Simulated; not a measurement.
A one-dimensional Tl body, 2 atoms a period, stretched and compressed along its axis from its relaxed period of 3.077 Å, atoms relaxed at each length.

```xyz
2
Lattice="13.5000 0.0000 0.0000 0.0000 11.0000 0.0000 0.0000 0.0000 3.0768" Properties=species:S:1:pos:R:3 pbc="T T T"
Tl     5.2500     5.5000     0.0000
Tl     8.2500     5.5000     1.5384
```

Level of theory: PBE (plane waves to 420 eV, PAW). Mesh 1×1×62. No spin polarisation. One-dimensional cell, images about 11 Å apart. A hypothetical model. It keeps the symmetry and period of its start, so it need not be a minimum against all distortions. Pairing along the axis, which can open a gap, is among the distortions not tried. Values not marked SOC lack spin–orbit coupling. Buckling under compression is shut out by symmetry and the short period. Energies are free energies at a Fermi–Dirac width of 0.02 eV, from the unstrained cell.

```csv
strain (%),energy (meV a period),axial force (nN)
-3.0,?,?
-1.5,+3,-0.19
0.0,0,0.00
+1.5,+4,+0.31
+3.0,?,?
```

Task: Some entries are withheld; supply them.

Result: 
- -3.0, energy (meV a period): +13
- -3.0, axial force (nN): -0.53
- +3.0, energy (meV a period): +17
- +3.0, axial force (nN): +0.59
